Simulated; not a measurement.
Step 2 of the relaxation of B on the Si site + B on the Si site in silicon, charge −2: positions (Å) and forces (eV/Å). These are PBE, PAW (plane waves to 420 eV) values and carry that method's errors. Γ-point k-points, no spin polarisation. The relaxation began from the geometry relaxed at the charge before, with small random moves.

```
216
Lattice="16.4100 0.0000 0.0000 0.0000 16.4100 0.0000 0.0000 0.0000 16.4100" Properties=species:S:1:pos:R:3:forces:R:3 pbc="T T T"
B      0.1468     0.1560     0.1494    0.0386   -0.1690   -0.0029
Si     0.1473     2.5300     2.5206    0.0776   -0.1482   -0.0937
B      1.2317     1.2218     1.2120   -0.1653    0.0712    0.1280
Si     1.3353     4.0059     4.0089    0.0298    0.0727    0.0331
Si     2.5103     0.1563     2.5068    0.1032    0.0327    0.0254
Si     2.5155     2.5120     0.1565    0.0700    0.0884   -0.0574
Si     4.0057     1.3409     4.0013   -0.0098   -0.0084    0.0047
Si     4.0032     4.0148     1.3431    0.0112   -0.0631   -0.0250
Si    -0.0028    -0.0032     5.4412   -0.0250    0.0590   -0.0409
Si     0.0041     2.7272     8.2008   -0.0089    0.0042   -0.0373
Si     1.3646     1.3628     6.8150   -0.0044    0.0188    0.0234
Si     1.3667     4.0947     9.5760    0.0134    0.0120   -0.0113
Si     2.7292     0.0033     8.1972    0.0019   -0.0110   -0.0045
Si     2.7298     2.7297     5.4372   -0.0136   -0.0174   -0.0194
Si     4.0957     1.3652     9.5757    0.0081    0.0207   -0.0130
Si     4.0901     4.0914     6.8249    0.0017    0.0114   -0.0061
Si     0.0083     0.0005    10.9566   -0.0162    0.0328    0.0225
Si    -0.0104     2.6838    13.7435   -0.0326   -0.0348    0.0563
Si     1.3710     1.3678    12.3390    0.0006    0.0152   -0.0493
Si     1.3829     4.0328    15.0968   -0.0136   -0.0057    0.0176
Si     2.6923    -0.0112    13.7368   -0.0144   -0.0443    0.0476
Si     2.7290     2.7294    10.9510   -0.0052   -0.0247   -0.0012
Si     4.0378     1.3831    15.0924   -0.0623   -0.0200    0.0551
Si     4.0994     4.0969    12.3168   -0.0061   -0.0003    0.0284
Si    -0.0018     5.4450     0.0022    0.0507   -0.0024   -0.0522
Si     0.0019     8.1995     2.7291    0.0075    0.0074    0.0037
Si     1.3655     6.8210     1.3660    0.0040    0.0109   -0.0013
Si     1.3681     9.5772     4.0932   -0.0078   -0.0129    0.0212
Si     2.7279     5.4434     2.7348   -0.0337   -0.0409   -0.0070
Si     2.7300     8.2026     0.0034   -0.0246   -0.0110   -0.0037
Si     4.0914     6.8244     4.0954    0.0177    0.0260   -0.0177
Si     4.0936     9.5790     1.3662    0.0160    0.0022    0.0172
Si     0.0084     5.4175     5.4174    0.0187    0.0073    0.0067
Si     0.0041     8.1977     8.1956    0.0091    0.0079    0.0167
Si     1.3611     6.8098     6.8108   -0.0140    0.0027   -0.0045
Si     1.3661     9.5813     9.5821   -0.0207   -0.0197   -0.0028
Si     2.7313     5.4637     8.2001   -0.0071   -0.0107    0.0024
Si     2.7312     8.1991     5.4640   -0.0190    0.0094   -0.0120
Si     4.0984     6.8332     9.5736   -0.0001   -0.0065    0.0064
Si     4.0970     9.5700     6.8346    0.0030    0.0135    0.0078
Si     0.0004     5.4476    10.9614   -0.0206    0.0204   -0.0126
Si     0.0015     8.2027    13.6861    0.0011   -0.0026   -0.0364
Si     1.3697     6.8145    12.3310   -0.0061    0.0237    0.0015
Si     1.3649     9.5808    15.0485    0.0195    0.0038    0.0084
Si     2.7238     5.4316    13.7121    0.0140    0.0040    0.0014
Si     2.7301     8.1959    10.9512   -0.0110    0.0042   -0.0023
Si     4.0946     6.8229    15.0517    0.0104    0.0083   -0.0288
Si     4.0961     9.5735    12.3149    0.0196    0.0105   -0.0165
Si     0.0040    10.9611     0.0044   -0.0203    0.0030   -0.0022
Si    -0.0147    13.7527     2.6769   -0.0008   -0.0723    0.1018
Si     1.3680    12.3412     1.3697    0.0202    0.0252   -0.0468
Si     1.3816    15.1089     4.0231   -0.0016   -0.1239    0.0675
Si     2.7279    10.9562     2.7290    0.0090   -0.0140   -0.0050
Si     2.6852    13.7515    -0.0176   -0.0300   -0.0600    0.0048
Si     4.1018    12.3177     4.0987   -0.0142   -0.0099   -0.0029
Si     4.0327    15.0951     1.3790    0.0173    0.0197    0.0205
Si     0.0006    10.9621     5.4480   -0.0230   -0.0027   -0.0111
Si     0.0015    13.6783     8.2003    0.0065    0.0168    0.0031
Si     1.3709    12.3284     6.8136    0.0096    0.0065    0.0046
Si     1.3660    15.0473     9.5746    0.0113   -0.0091   -0.0036
Si     2.7283    10.9483     8.1972    0.0226    0.0151   -0.0052
Si     2.7243    13.7115     5.4276   -0.0504    0.0372   -0.0258
Si     4.0972    12.3127     9.5744   -0.0097   -0.0020   -0.0037
Si     4.0933    15.0452     6.8214    0.0225    0.0207    0.0123
Si     0.0084    10.9685    10.9684    0.0047   -0.0071   -0.0012
Si     0.0365    13.7775    13.7710   -0.0388   -0.0790   -0.0408
Si     1.3607    12.3618    12.3583   -0.0224   -0.0065    0.0287
Si     1.2200    15.2633    15.2540   -0.0231    0.0884    0.0706
Si     2.7343    10.9529    13.6806   -0.0206    0.0184    0.0113
Si     2.7319    13.6814    10.9507    0.0061   -0.0064   -0.0219
Si     4.0690    12.3487    15.0525   -0.0007   -0.0185    0.0035
Si     4.0737    15.0506    12.3370   -0.0262    0.0407    0.0170
Si     5.4438     0.0016    -0.0014   -0.0203   -0.0347   -0.0028
Si     5.4384     2.7307     2.7253   -0.0263    0.0017    0.0100
Si     6.8187     1.3620     1.3664    0.0215    0.0329   -0.0167
Si     6.8226     4.0901     4.0903    0.0014    0.0260   -0.0048
Si     8.2001     0.0010     2.7294   -0.0041   -0.0084   -0.0073
Si     8.1989     2.7267     0.0015    0.0007   -0.0011    0.0074
Si     9.5745     1.3670     4.0952   -0.0073    0.0034    0.0153
Si     9.5774     4.0914     1.3665   -0.0123    0.0056    0.0057
Si     5.4126     0.0124     5.4132    0.0162    0.0000    0.0158
Si     5.4624     2.7326     8.1982   -0.0019   -0.0214    0.0115
Si     6.8085     1.3623     6.8078   -0.0120   -0.0113    0.0017
Si     6.8350     4.0987     9.5706   -0.0014   -0.0205    0.0175
Si     8.1964     0.0064     8.1945    0.0054   -0.0137    0.0028
Si     8.1960     2.7326     5.4620    0.0261   -0.0083   -0.0053
Si     9.5823     1.3632     9.5813   -0.0185    0.0213   -0.0014
Si     9.5699     4.0987     6.8337    0.0036    0.0062   -0.0129
Si     5.4525    -0.0034    10.9562    0.0067    0.0063   -0.0009
Si     5.4308     2.7185    13.7115    0.0580    0.0502   -0.0511
Si     6.8177     1.3677    12.3266   -0.0060    0.0060    0.0080
Si     6.8239     4.0936    15.0452   -0.0039    0.0053    0.0132
Si     8.2028    -0.0004    13.6808    0.0093    0.0112    0.0004
Si     8.1986     2.7305    10.9502   -0.0013   -0.0159   -0.0154
Si     9.5795     1.3638    15.0477   -0.0026   -0.0009    0.0095
Si     9.5770     4.0938    12.3154    0.0127    0.0139   -0.0041
Si     5.4164     5.4149     0.0128    0.0212    0.0161   -0.0028
Si     5.4614     8.2006     2.7307   -0.0115   -0.0146   -0.0035
Si     6.8102     6.8101     1.3615   -0.0036   -0.0030   -0.0059
Si     6.8333     9.5711     4.0964    0.0029   -0.0007    0.0110
Si     8.2000     5.4615     2.7301   -0.0079   -0.0120   -0.0034
Si     8.1964     8.1951     0.0024    0.0139    0.0021   -0.0083
Si     9.5701     6.8337     4.0961    0.0006   -0.0024    0.0103
Si     9.5811     9.5795     1.3640   -0.0146   -0.0107    0.0017
Si     5.4645     5.4649     5.4660    0.0193   -0.0062    0.0088
Si     5.4670     8.2033     8.2056   -0.0011    0.0030   -0.0054
Si     6.8346     6.8347     6.8346   -0.0044   -0.0130    0.0007
Si     6.8360     9.5727     9.5733    0.0049    0.0042    0.0004
Si     8.2051     5.4683     8.2062   -0.0022    0.0054   -0.0175
Si     8.2038     8.2037     5.4663   -0.0059    0.0055   -0.0049
Si     9.5746     6.8357     9.5747   -0.0127    0.0103    0.0088
Si     9.5714     9.5736     6.8351    0.0185   -0.0085    0.0073
Si     5.4670     5.4632    10.9459   -0.0060    0.0123   -0.0113
Si     5.4622     8.1998    13.6839   -0.0014   -0.0109   -0.0004
Si     6.8364     6.8352    12.3123    0.0067    0.0092    0.0056
Si     6.8242     9.5795    15.0485    0.0338    0.0073   -0.0012
Si     8.2038     5.4632    13.6825   -0.0120   -0.0106   -0.0035
Si     8.2049     8.2060    10.9439   -0.0030   -0.0209   -0.0099
Si     9.5838     6.8234    15.0484   -0.0051    0.0224    0.0174
Si     9.5737     9.5732    12.3122    0.0178    0.0130   -0.0027
Si     5.4484    10.9632    -0.0010    0.0028   -0.0072   -0.0168
Si     5.4339    13.7059     2.7198   -0.0054    0.0316   -0.0104
Si     6.8204    12.3255     1.3689   -0.0007    0.0058    0.0007
Si     6.8196    15.0469     4.0921    0.0254   -0.0029    0.0224
Si     8.1990    10.9473     2.7312   -0.0012    0.0031   -0.0186
Si     8.2044    13.6802     0.0006   -0.0235    0.0034    0.0000
Si     9.5742    12.3144     4.0953    0.0161   -0.0017    0.0132
Si     9.5788    15.0473     1.3627    0.0086    0.0165    0.0199
Si     5.4660    10.9425     5.4662   -0.0019    0.0044    0.0024
Si     5.4635    13.6820     8.2005   -0.0047   -0.0026   -0.0124
Si     6.8366    12.3113     6.8359    0.0006   -0.0002   -0.0051
Si     6.8299    15.0479     9.5751    0.0043    0.0079    0.0088
Si     8.2048    10.9423     8.2049    0.0032    0.0094    0.0044
Si     8.2005    13.6834     5.4617   -0.0204   -0.0025   -0.0028
Si     9.5764    12.3121     9.5725   -0.0216   -0.0040    0.0056
Si     9.5774    15.0485     6.8267    0.0114    0.0061    0.0181
Si     5.4686    10.9418    10.9415   -0.0222   -0.0163    0.0062
Si     5.4626    13.6814    13.6763    0.0160   -0.0235    0.0150
Si     6.8358    12.3122    12.3103   -0.0002    0.0207    0.0062
Si     6.8290    15.0488    15.0493   -0.0076    0.0027    0.0031
Si     8.2054    10.9441    13.6799   -0.0142   -0.0215    0.0165
Si     8.2077    13.6827    10.9420   -0.0024   -0.0139   -0.0072
Si     9.5774    12.3140    15.0468    0.0196   -0.0112   -0.0017
Si     9.5801    15.0469    12.3147    0.0141   -0.0041    0.0021
Si    10.9612     0.0021     0.0023   -0.0184   -0.0023   -0.0042
Si    10.9532     2.7247     2.7291   -0.0007    0.0130   -0.0222
Si    12.3402     1.3647     1.3671    0.0380    0.0488   -0.0148
Si    12.3133     4.1013     4.0990    0.0069   -0.0189   -0.0108
Si    13.7454    -0.0105     2.6914   -0.0596   -0.0707   -0.0434
Si    13.7574     2.6762    -0.0232   -0.0722    0.0525    0.1235
Si    15.0873     1.3856     4.0327    0.0827    0.0231    0.0548
Si    15.0964     4.0408     1.3778   -0.0768   -0.0449    0.0350
Si    10.9574     0.0009     5.4515   -0.0069   -0.0138    0.0068
Si    10.9465     2.7316     8.1966    0.0201   -0.0138    0.0198
Si    12.3260     1.3687     6.8194   -0.0054    0.0109    0.0050
Si    12.3145     4.0970     9.5741   -0.0104   -0.0025   -0.0053
Si    13.6832     0.0019     8.2029    0.0013   -0.0015   -0.0017
Si    13.7022     2.7245     5.4345    0.0295    0.0025    0.0020
Si    15.0510     1.3640     9.5797   -0.0092    0.0129    0.0086
Si    15.0460     4.0940     6.8231    0.0088   -0.0128    0.0151
Si    10.9699     0.0086    10.9684   -0.0001   -0.0174   -0.0027
Si    10.9557     2.7299    13.6841    0.0130    0.0138   -0.0051
Si    12.3634     1.3574    12.3615    0.0068   -0.0053    0.0091
Si    12.3542     4.0655    15.0550   -0.0377   -0.0044   -0.0204
Si    13.7747     0.0280    13.7740   -0.0066    0.0284    0.0061
Si    13.6820     2.7338    10.9527    0.0054   -0.0353   -0.0055
Si    15.2712     1.2099    15.2716   -0.0180    0.0236   -0.1627
Si    15.0557     4.0666    12.3440    0.0024    0.0178    0.0084
Si    10.9648     5.4433     0.0000   -0.0110    0.0052   -0.0245
Si    10.9476     8.1960     2.7303    0.0125    0.0161   -0.0160
Si    12.3255     6.8179     1.3665    0.0029    0.0051    0.0346
Si    12.3127     9.5754     4.0961   -0.0051    0.0031    0.0029
Si    13.7050     5.4361     2.7240    0.0326   -0.0044   -0.0247
Si    13.6796     8.2044     0.0021    0.0031   -0.0026   -0.0035
Si    15.0456     6.8262     4.0957   -0.0070   -0.0054    0.0085
Si    15.0477     9.5776     1.3663    0.0053    0.0304   -0.0038
Si    10.9433     5.4684     5.4651   -0.0170   -0.0088    0.0101
Si    10.9417     8.2046     8.2058    0.0044    0.0106   -0.0178
Si    12.3118     6.8376     6.8354    0.0046   -0.0009    0.0130
Si    12.3112     9.5745     9.5736    0.0061   -0.0083    0.0019
Si    13.6837     5.4628     8.1998   -0.0096    0.0164    0.0073
Si    13.6827     8.2054     5.4649    0.0003   -0.0107   -0.0047
Si    15.0494     6.8283     9.5784    0.0067   -0.0089    0.0149
Si    15.0501     9.5828     6.8281   -0.0024    0.0020    0.0052
Si    10.9430     5.4669    10.9417   -0.0039   -0.0154    0.0107
Si    10.9460     8.2044    13.6798   -0.0165    0.0031    0.0098
Si    12.3139     6.8347    12.3110    0.0043   -0.0099    0.0042
Si    12.3157     9.5795    15.0453   -0.0066    0.0079    0.0087
Si    13.6823     5.4637    13.6785    0.0013   -0.0236   -0.0001
Si    13.6816     8.2062    10.9434    0.0123    0.0102   -0.0061
Si    15.0476     6.8297    15.0520    0.0126   -0.0032   -0.0015
Si    15.0481     9.5800    12.3164    0.0044   -0.0147   -0.0026
Si    10.9664    10.9659     0.0071    0.0043    0.0057   -0.0033
Si    10.9525    13.6831     2.7322   -0.0004   -0.0115   -0.0065
Si    12.3590    12.3580     1.3597   -0.0080    0.0124   -0.0178
Si    12.3397    15.0548     4.0743    0.0242    0.0276   -0.0413
Si    13.6810    10.9536     2.7333    0.0125   -0.0081   -0.0048
Si    13.7679    13.7714     0.0336   -0.0127   -0.0316   -0.0226
Si    15.0528    12.3479     4.0688    0.0411    0.0118   -0.0283
Si    15.2547    15.2578     1.2224    0.0513    0.1223   -0.1008
Si    10.9418    10.9427     5.4680   -0.0123   -0.0023   -0.0144
Si    10.9446    13.6823     8.2061   -0.0054    0.0113   -0.0130
Si    12.3120    12.3137     6.8342    0.0139   -0.0087    0.0135
Si    12.3173    15.0474     9.5794   -0.0074    0.0032    0.0051
Si    13.6818    10.9454     8.2081   -0.0044    0.0018   -0.0167
Si    13.6774    13.6812     5.4620    0.0000   -0.0181   -0.0017
Si    15.0484    12.3161     9.5808   -0.0091   -0.0044    0.0014
Si    15.0484    15.0469     6.8276    0.0076    0.0123    0.0061
Si    10.9448    10.9449    10.9433   -0.0103   -0.0165    0.0095
Si    10.9541    13.6834    13.6870   -0.0059    0.0155   -0.0119
Si    12.3133    12.3116    12.3123    0.0106    0.0124   -0.0039
Si    12.3394    15.0470    15.0485    0.0217    0.0020    0.0006
Si    13.6880    10.9554    13.6870    0.0060    0.0105    0.0044
Si    13.6892    13.6891    10.9564   -0.0031   -0.0100    0.0025
Si    15.0503    12.3451    15.0489    0.0177    0.0103    0.0108
Si    15.0530    15.0530    12.3409   -0.0004   -0.0239    0.0027
```

The cell's energy here lies 0.017 eV above the relaxed end, reached after 4 steps.
